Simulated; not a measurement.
Migration barriers of interstitials in oxides: PBE bands (plane waves to 420 eV, PAW, climbing-image NEB) beside r2SCAN single points (500 eV) at the PBE geometries. Forward barriers of single hops from the lowest site run, static nuclei, no finite-size correction. The rows are a random draw from the bands that converged and passed our checks of state and shape. Saddle orders were checked for a part of the study's bands only and are not shown. Charge states are imposed.

```csv
Defect,Route,"Hop (Å), direction in the unit cell","End over start, densest mesh run (eV)",Cell and PBE mesh,r2SCAN k-points,PBE (eV)
"interstitial F in monoclinic ZrO2, charge -1",F moves farthest,"1.62 along (0.28, 0.06, 0.18)",0.00,"96 sites, Γ",same mesh,0.14
"interstitial F in beta Ga2O3, charge -1",F moves farthest,"2.27 along (0.10, 0.50, 0.25)",0.00,"120 sites, Γ",same mesh,0.45
"interstitial Zr in monoclinic ZrO2, charge +4",Zr moves farthest,"1.46 along (-0.26, 0.08, -0.11)",0.00,"96 sites, Γ",same mesh,0.61
"interstitial K in rutile TiO2, charge +1",Ti moves farthest,"1.65 along (0.01, -0.35, 0.05)",1.12,"72 sites, one k-point at (0.250, 0.250, 0.250)",same mesh,1.47
"interstitial O in monoclinic ZrO2, charge 0",O moves farthest,"2.08 along (-0.10, 0.15, -0.36)",0.00,"96 sites, Γ",same mesh,0.80
"interstitial Cu in theta Al2O3, charge +1",Cu moves farthest,"1.47 along (0.00, 0.50, 0.00)",0.00,"120 sites, Γ",same mesh,0.13
"interstitial Cu in corundum, charge +1",Cu moves farthest,"3.52 along (0.33, 0.66, 0.17)",0.00,"120 sites, Γ",same mesh,2.30
"interstitial N in monoclinic ZrO2, charge -1",N moves farthest,"2.01 along (0.14, -0.32, 0.18)",0.01,"96 sites, Γ",same mesh,1.41
```

What does r2SCAN give for each row, and how does it differ from PBE over these rows?

In the order of the rows: 0.15, 0.59, 0.66, 1.57, 0.97, 0.11, 2.29, 1.51 eV. Against PBE it lies higher in 5 of 8 rows and lower in 0 (differences over 0.03 eV). The mean difference is +0.07 eV (median +0.08) and the mean size 0.07 eV; the largest, +0.17 eV, is in row 5.
